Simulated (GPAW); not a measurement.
Worked example: self-consistent single point of CuRhO2 (R-3m, 4 atoms in the cell) in GPAW.

Method of the run: LDA (Perdew-Wang 92)+U, GPAW PAW datasets LDA (gpaw-data 1.0.1) (plane waves; GPAW).

```xyz
4
Lattice="1.5613 0.9014 5.7561 -1.5613 0.9014 5.7561 0.0000 -1.8029 5.7561" Properties=species:S:1:pos:R:3 pbc="T T T"
Cu     0.0000     0.0000     0.0000
Rh     0.0000     0.0000     8.6342
O      0.0000     0.0000    15.4179
O      0.0000     0.0000     1.8505
```

Reference input (self-consistent single point, DFT LDA (Perdew-Wang 92), plane waves, GPAW PAW datasets LDA (gpaw-data 1.0.1)): mode = pw; ecut = 900 eV; xc = LDA; kpts = 6 6 6; mesh shift (steps) = 0 0 0; occupations.name = fermi-dirac; occupations.width = 0.05 eV; nbands = -8; convergence.density = 1e-05 e/electron; convergence.energy = 1e-05 eV/electron; convergence.bands = -6; symmetry.symmorphic = false. This run's input differs from it in these lines:

```diff
@@ -16,2 +16,3 @@
             xc='LDA',
+            setups={'Cu': ':d,5.0'},
             kpts={'size': (6, 6, 6), 'gamma': True},
```

The program printed (abridged):

```
     iter     time        total  log10-change:
                         energy   eigst   dens
iter:   1 --:--:--   -30.487362   +0.49
iter:   2 --:--:--   -29.452989   -1.12  -1.23
iter:   3 --:--:--   -27.591328   -0.93  -1.29
iter:   4 --:--:--   -27.609851   -2.37  -1.59
iter:   5 --:--:--   -27.508261   -1.53  -1.62
   [... 2 lines left out ...]
iter:   8 --:--:--   -27.386152   -3.78  -2.52
iter:   9 --:--:--   -27.381563   -3.18  -2.69
iter:  10 --:--:--   -27.381285   -5.17  -3.03
iter:  11 --:--:--   -27.380965   -4.18  -3.09
iter:  12 --:--:--   -27.380943c  -4.99  -3.43
iter:  13 --:--:--   -27.380954c  -5.52  -3.45
iter:  14 --:--:--   -27.380949c  -6.38  -3.60
iter:  15 --:--:--   -27.380887c  -5.33  -3.70
iter:  16 --:--:--   -27.380888c  -7.11  -3.96
iter:  17 --:--:--   -27.380888c  -6.46  -3.98
iter:  18 --:--:--   -27.380888c  -7.43c -4.08
iter:  19 --:--:--   -27.380891c  -7.17  -4.11
iter:  20 --:--:--   -27.380891c  -7.61c -4.37
iter:  21 --:--:--   -27.380892c  -7.25  -4.50
iter:  22 --:--:--   -27.380892c  -7.17  -4.56
iter:  23 --:--:--   -27.380892c  -8.48c -4.97
iter:  24 --:--:--   -27.380892c  -7.93c -5.13c
Converged after 24 iterations.

Dipole moment: (0.000000, -0.000000, -0.000000) |e|*Ang

Energy contributions relative to reference atoms: (reference = -179016.043418)

Kinetic:        +18.223850
Potential:      -22.227115
External:        +0.000000
XC:             -23.473558
Entropy (-ST):   -0.000084
Local:           +0.095974
SIC:             +0.000000
--------------------------
Free energy:    -27.380933
Extrapolated:   -27.380892

Showing only first 2 kpts
 Kpt  Band  Eigenvalues  Occupancy
  0    17      4.14862    2.00000
  0    18      5.07239    2.00000
  0    19      7.61445    0.00000
  0    20      8.31064    0.00000

  1    17      5.12273    2.00000
  1    18      5.32773    2.00000
  1    19      7.33084    0.00000
  1    20      7.40970    0.00000

Fermi level: 5.98883

Gap: 0.704 eV
Transition (v -> c):
   [... lines left out ...]
Direct gap: 0.919 eV
   [... lines left out ...]
Energy (eV): -27.380892

Forces in eV/Ang:
  0 Cu    0.00000    0.00000   -0.00000
  1 Rh    0.00000    0.00000    0.00000
  2 O     0.00000    0.00000   -0.59247
  3 O     0.00000   -0.00000    0.59247

Stress tensor:
     0.077578    -0.000000    -0.000000
    -0.000000     0.077578     0.000000
    -0.000000     0.000000     0.091772
Stress (GPa, Voigt): [12.4294 12.4294 14.7035  0.     -0.     -0.    ]
```

The run converged in 24 iterations. GPAW prints stress with tension positive. Against the reference run the largest force goes from 0.397 to 0.592 eV/Å and the gap on the mesh goes from 0.638 to 0.704 eV.

At such cutoffs GPAW's stress carries a finite-basis (Pulay) error, which enters relaxed cells too; its log prints stress with tension positive.

The starting cell comes from a database of computed structures (which also holds hypothetical and non-ambient phases and stackings), without a prior relaxation at this level. Its lattice was rescaled by a random factor within 2.5 % of one. Spin polarisation is off. The U value is a test value, and with U on an open shell several self-consistent states can exist.

Cost on one core of a shared machine: roughly 3 min.
